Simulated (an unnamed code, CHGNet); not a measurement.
For MoS₂ (R3m, No. 160, 3 atoms in the cell; start mp-1434; the layered 3R polytype, a known phase beside the commoner 2H), the machine-learned potential CHGNet-r²SCAN (trained on r²SCAN data) gives:

```
Item                    Value
-------------------  --------
lattice parameter a   3.185 Å
c axis length        19.570 Å
```

Question: What does PBE-D4 (unnamed code, PAW) give for the same quantities?

Answer: 
- lattice constant a: 3.157 Å (shrinks by 0.9 %)
- lattice parameter c: 18.114 Å (decreases by 7.4 %)

Changes are worked out from the printed values.

Unless a cell is named, each level is at its own relaxed cell (CHGNet-r²SCAN 19.11, PBE-D4 17.37 Å³/atom).

The crystal itself was run without spin with PBE-D4; a magnetic state was not tried in these runs.

Caveats: the relaxation could not lower the start's symmetry, so the cell can be a saddle point above a distorted one (CHGNet-r²SCAN, PBE-D4). The unnamed code's density-functional and Hartree–Fock values are scalar-relativistic unless marked +SOC, with PAW data made under PBE.

A start named mp-… is a Materials Project structure, which need not be a measured phase.
